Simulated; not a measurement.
## A self-consistent single point of AlAs (F-43m, 2 atoms in the cell) with the unnamed code

Method of the run: PBE, PAW files (plane waves; the unnamed code).

The input file:

Unnamed-code input:
```yaml
# AlAs
crystal:
  lattice:
    - [0.000000, 2.827116, 2.827116]
    - [2.827116, 0.000000, 2.827116]
    - [2.827116, 2.827116, 0.000000]
  atoms:
    - { symbol: Al, position: [0.000000, 0.000000, 0.000000] }
    - { symbol: As, position: [0.750000, 0.750000, 0.750000] }
basis:
  ecutwfc: 30.9 Ry
kpoints:
  mp_grid: { grid: [10, 10, 10] }
hamiltonian:
  xc: pbe
  pseudopotentials: { paw: { folder: ./paw }, kind: paw }
scf:
  occupations: { method: fixed }
output:
  forces: true
  eigenvalues: true
  stress: true
```

The program printed (abridged):

```
WARN dft: RAYON_NUM_THREADS=1 ignored (pool sized by the plan → 1); use --threads N
Pseudopotentials: kind: paw
Pseudopotential: Al, paw, valence charge 3
Pseudopotential: As, paw, valence charge 15
Crystal: 2 atoms, lattice volume = 45.192 Å³
Basis set: ecut = 420.4159175005146 eV, 893 PW (Γ), exchange–correlation on 54×54×54 points (8 copies of the dense FFT grid, shifted against one another)
Bands: 13, of which v1, the nominal top of the filled ones, is band 9 counted from 1 (8 counted from 0)
Symmetry: 24 space group operations
Space group: F-43m (ITA 216), of the structure as read, at distance tolerance 3.6e-5 Å
k-points: 47 of 1000 (time reversal used)
Initial density: superposition of atomic densities (chi_scale 0.1, normalization cell, long waves kept (reshape's long-wave potential 0.00 eV rms))
Initial wavefunctions: pseudopotential atomic-orbital guess
Eigensolver: davidson
Functional: x = pbe(κ = 0.804, μ = 0.2195149727645171), c = pbe(β = 0.06672455060314922)
SCF iter   1: F=—  HF=-5394.738369 eV  |F-HF|=—  |Δ(HF+E_count)|=         —  Δρ=3.67e-2  dr2=6.79e-1  ethr=3.10e-3  ⟨swp⟩=4.5  Hψ=3126  notcnv=0  defer=68
all-band conjugate gradients solve this SCF's bands
preconditioner: auto → none
SCF iter   2: F=—  HF=-5394.620463 eV  |F-HF|=—  |Δ(HF+E_count)|=   1.18e-1  Δρ=1.68e-2  dr2=9.42e-2  ethr=3.10e-3  ⟨swp⟩=2.1  Hψ=1113  notcnv=0  defer=78
SCF iter   3: F=—  HF=-5394.611401 eV  |F-HF|=—  |Δ(HF+E_count)|=   9.06e-3  Δρ=4.22e-3  dr2=9.22e-3  ethr=5.23e-4  ⟨swp⟩=3.0  Hψ=1141  notcnv=0  defer=81
SCF iter   4: F=—  HF=-5394.608659 eV  |F-HF|=—  |Δ(HF+E_count)|=   2.74e-3  Δρ=8.30e-4  dr2=1.63e-4  ethr=5.12e-5  ⟨swp⟩=2.0  Hψ=1137  notcnv=0  defer=85
SCF iter   5: F=—  HF=-5394.608708 eV  |F-HF|=—  |Δ(HF+E_count)|=   4.82e-5  Δρ=1.97e-4  dr2=6.87e-6  ethr=9.03e-7  ⟨swp⟩=2.2  Hψ=845  notcnv=0  defer=87
SCF iter   6: F=—  HF=-5394.608731 eV  |F-HF|=—  |Δ(HF+E_count)|=   2.35e-5  Δρ=2.32e-5  dr2=1.22e-7  ethr=3.81e-8  ⟨swp⟩=2.1  Hψ=744  notcnv=0
SCF iter   7: F=-5394.608731 eV  HF=-5394.608731 eV  |F-HF|=3.71e-10  |Δ(HF+E_count)|=   1.80e-7  Δρ=1.60e-6  dr2=1.30e-9  ethr=5.56e-10  ⟨swp⟩=6.0  Hψ=3238  notcnv=0
SCF 1 converged in 7 iterations: F = -5394.608731 eV  dr2 = 1.30e-9
SCF converged after 7 iterations
Free energy (F): -5394.608731 eV
Harris-Foulkes:  -5394.608731 eV  (|F-HF|=3.71e-10)
Internal energy: -5394.608731 eV  (E = F + TS)
E sigma→0 (E₀):  -5394.608731 eV
Fermi energy:    6.146206 eV
--- Per-component energies (eV) ---
  E_band       = -270.443743
  E_kinetic    = 121.068705
  E_local      = -2377.121193  (includes V_loc(G=0)·N_el)
  E_nonlocal   = -383.134527
  E_hartree    = 1294.001627
  E_xc         = -108.417519
  E_vxc        = -103.342139  (∫ρ·V_xc dr)
  E_paw        = -2482.978069  (= ΣΔE_a)
  E_vpaw       = -115.916333  (= ΣTr[D̂ρ^β])
  E_aug_tail   = -0.000004  (compensation charges beyond the density's cutoff)
  E_ewald      = -1458.027750
  E_smearing   = -0.000000  (= −TS)
  E_closure    = -0.000000  (closes the sum)
  Σ components = -5394.608731   (vs F -5394.608731, Δ=0.00e0)
--- Forces (eV/Å), atoms counted from 1 ---
  atom   1  Al    -0.00000000     0.00000000     0.00000000
  atom   2  As     0.00000000     0.00000000     0.00000000
  max |Σ_I F_I| component: 1.62e-16 eV/Å
--- Stress (GPa, compression-positive) ---
        2.847250       0.000000      -0.000000
        0.000000       2.847250       0.000000
       -0.000000       0.000000       2.847250
  P = ⅓ Tr σ = 2.8473 GPa (28.473 kbar)
  The stress holds the Pulay correction. Without it, at fixed plane waves, as pw.x and ABINIT print it: P = 2.8274 GPa
--- Band table (eV; the first three rows and the last of 47) ---
  k-point 0: bands = ["-28.2310", "-28.2310", "-28.2310", "-28.2205", "-28.2205", "-5.7349", "6.1462", "6.1462", "6.1462", "8.2305", "10.4567", "10.4567", "10.4567"]
  k-point 1: bands = ["-28.2309", "-28.2309", "-28.2309", "-28.2205", "-28.2205", "-5.6362", "5.1166", "6.0390", "6.0390", "8.8639", "10.6485", "10.6485", "10.6627"]
  k-point 2: bands = ["-28.2309", "-28.2306", "-28.2306", "-28.2205", "-28.2205", "-5.3536", "3.5231", "5.7972", "5.7972", "8.9343", "10.9955", "10.9955", "11.8518"]
  k-point 46: bands = ["-28.2309", "-28.2299", "-28.2291", "-28.2208", "-28.2200", "-3.7330", "1.0196", "3.0590", "3.3727", "9.9003", "10.9234", "12.5466", "13.1989"]
```

The run converged in 7 iterations.

The starting cell comes from a database of computed structures (which also holds hypothetical and non-ambient phases and stackings), without a prior relaxation at this level. Its lattice was rescaled by a random factor within 2.5 % of one. The unnamed code's pressure includes its estimate of the finite-basis (Pulay) stress.
